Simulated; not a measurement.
Levels about the gap of amorphous Si₃₀N₄₄Hf₃ (77 atoms in a cell of 870 Å³, 3.81 g/cm³; zone centre alone, so wide bands show as single levels with stretches between that a denser mesh fills), at the geometry that PBE relaxed, where it gives 2.5 GPa on a denser mesh. The participation number counts the atoms over which a state spreads; weights are charges in smoothed Voronoi cells. The levels come from a single point, so bond lengths are those of that geometry. Method of the levels: PBE, scalar-relativistic without spin-orbit coupling. Sampling: the zone centre alone; Fermi-Dirac width 0.02 eV; no spin polarisation. At PBE the highest filled and lowest empty levels lie 2.12 eV apart at the zone centre, and the levels listed on both sides of the gap each spread over only part of the cell's 77 atoms.

The cell was made by melting and quenching with the CHGNet potential and then relaxed with DFT. N atoms were pushed apart under 1.9 Å during the dynamics, to hinder bonds among them. The hot cell started wider than the set density and was brought back towards it in steps. It is the lowest in DFT energy of 2 quenches. It is a model cell: composition and starting density were chosen by hand, and all elements were melted together. No dispersion term was used. Its density started from a set value of 3.81 and ended at 3.81 g/cm³. The quench (nominally 300 K/ps over its main leg) was far faster than any real one, so the model tends to hold more defects than a real film. Values belong to this one cell and scatter from quench to quench. The volume was held where the preparation left it, at a PBE pressure of 2.5 GPa. Stress components on the final sampling reach 4.1 GPa. On a 2×2×2 Γ-centred mesh force components of up to 0.12 eV/Å stay, since the relaxation ran on the zone centre alone.

```csv
"E - E(highest filled), eV",filling,participation number,largest on,weight N,weight Hf,weight Si
-0.59,filled,11.0,"N, 3 neighbours",0.89,0.02,0.09
-0.47,filled,18.7,"N, 3 neighbours",0.89,0.02,0.08
-0.39,filled,15.0,"N, 3 neighbours",0.88,0.02,0.11
-0.35,filled,17.7,"N, 3 neighbours",0.88,0.02,0.10
-0.19,filled,8.5,"N, 3 neighbours",0.90,0.01,0.10
-0.09,filled,13.1,"N, 3 neighbours",0.89,0.01,0.10
0.00,filled,12.4,"N, 3 neighbours",0.90,0.01,0.10
2.12,empty,10.5,"Hf, 4 neighbours",0.41,0.28,0.32
2.72,empty,15.9,"Hf, 4 neighbours",0.41,0.36,0.24
2.89,empty,11.6,"Hf, 4 neighbours",0.40,0.30,0.31
3.04,empty,7.4,"Hf, 6 neighbours",0.34,0.50,0.16
3.10,empty,23.4,"Hf, 4 neighbours",0.44,0.13,0.44
3.19,empty,6.3,"Hf, 4 neighbours",0.37,0.46,0.17
3.33,empty,9.5,"Hf, 6 neighbours",0.35,0.48,0.17
```

Most localised among these is the empty level at +3.19 eV, on a Hf atom, which has 4 neighbours (N 2.01 Å, N 2.06 Å, N 2.07 Å, N 2.34 Å).
